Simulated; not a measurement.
Base system: BaZrO3 in the cubic perovskite structure (space group Pm-3m, No. 221; a = 4.227 Å). Axes: x, y, z lie along the cube axes.

Computed with PBE, no SOC.

Strains are applied to the cell and any free atomic positions relax.

One change was made to it. Results:

The smallest direct gap decreases by 0.14 eV, from 3.40 eV to 3.26 eV; the energy grows by 2.8 meV/atom; the band gap decreases by 0.11 eV (3.18 eV → 3.07 eV).

Problem. Which of these changes matches the shifts?
(A) tensor shear ε_xy = +0.33 %
(B) tensor shear ε_xy = +1.00 %
(C) tensor shear ε_xy = +0.67 %
(D) tensor shear ε_xy = +1.33 %
(E) tensor shear ε_xy = +1.67 %

Solution. D, tensor shear ε_xy = +1.33 %. For comparison, the energy relative to the base in the other runs: tensor shear ε_xy = +1.67 % gives +4.4 meV/atom; tensor shear ε_xy = +0.67 % gives +0.7 meV/atom; tensor shear ε_xy = +0.33 % gives +0.2 meV/atom; tensor shear ε_xy = +1.00 % gives +1.6 meV/atom.

No phonon test of stability was made.
